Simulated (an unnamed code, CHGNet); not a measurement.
# How the formation enthalpy of Be5Au (F-43m, No. 216) moves with the method

No measured value is used here.

| level (code) | value (eV/atom) |
|---|---|
| CHGNet-r²SCAN (CHGNet) | -0.081 |
| LDA (unnamed code) | -0.124 |
| PBE (unnamed code) | -0.089 |
| PBE-D3(BJ) (unnamed code) | -0.090 |
| PBE-D4 (unnamed code) | -0.084 |
| r²SCAN (unnamed code) | -0.090 |
| HSE06 (unnamed code) | -0.097 |

Density-functional levels without +SOC have no spin–orbit coupling, which shifts binding energies of heavy elements. Each level is taken at its own relaxed cell. Among the dispersion-corrected runs (PBE-D3(BJ), PBE-D4) there was a warning that an interatomic distance lies near a switch of the dispersion term, which can move the relaxed cell. Cutoffs and k meshes differ between the levels. The unnamed code's density-functional and Hartree–Fock values are scalar-relativistic unless marked +SOC, with PAW data made under PBE.

Machine-learned potentials (CHGNet-r²SCAN) are trained on DFT data, which may include these solids.

The unnamed code is a program for electronic structure.
